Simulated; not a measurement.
Impurities on the Ga site of spinel ZnGa2O4. Formation energies weren't settled. "Quenched" marks an odd electron or hole that spreads over the band of this small cell and loses its moment there; an isolated neutral centre would keep one unpaired spin. "Not settled" covers levels within 0.1 eV of a band edge and carriers that are partly localised.

Level of theory: PBE, PAW (plane waves to 420 eV). Details: 56-site cell; 2×2×2 Γ-centred k-points; charged states image-corrected; no spin–orbit coupling; no Hubbard U; the host's PBE gap is 2.33 eV, well below the real one, so levels near the conduction band may lie deeper in the real gap; corrections pass 1 eV, so highly charged states may be off by several tenths; flagged in the runs: for some of the defects a doubtful potential alignment, a host whose relaxation on this sampling wasn't shown to rest.

| impurity | neighbours in the neutral state (Å) | moment (μB) | E_f of the neutral state (eV; limit and bounding phases) | levels above the VBM (eV) |
|---|---|---|---|---|
| Nb | O 2.09, O 2.09, O 2.09, O 2.09, O 2.14, O 2.14 | fractional | – | not settled |
| Mn | O 1.97, O 1.97, O 1.97, O 1.97, O 2.16, O 2.16 | 4.0 | – | not settled |
| Al | O 1.95, O 1.95, O 1.95, O 1.95, O 1.95, O 1.95 | not spin-polarised | – | none in the gap |
| Si | O 1.84, O 1.84, O 1.84, O 1.84, O 1.84, O 1.84 | quenched | – | shallow donor |
| Sb | O 2.24, O 2.24, O 2.24, O 2.24, O 2.24, O 2.24 | not spin-polarised | – | not settled |
| Mg | O 2.08, O 2.08, O 2.08, O 2.08, O 2.08, O 2.08 | quenched | – | shallow acceptor |
| Hf | O 2.08, O 2.08, O 2.08, O 2.08, O 2.09, O 2.09 | quenched | – | shallow donor |

Deep levels: none among the settled cases. Shallow donors: Si, Hf. Shallow acceptors: Mg (in PBE, which spreads holes on oxygen too widely and so can make a deep acceptor look shallow). No level in the gap: Al. Not decided here: Nb, Mn, Sb.
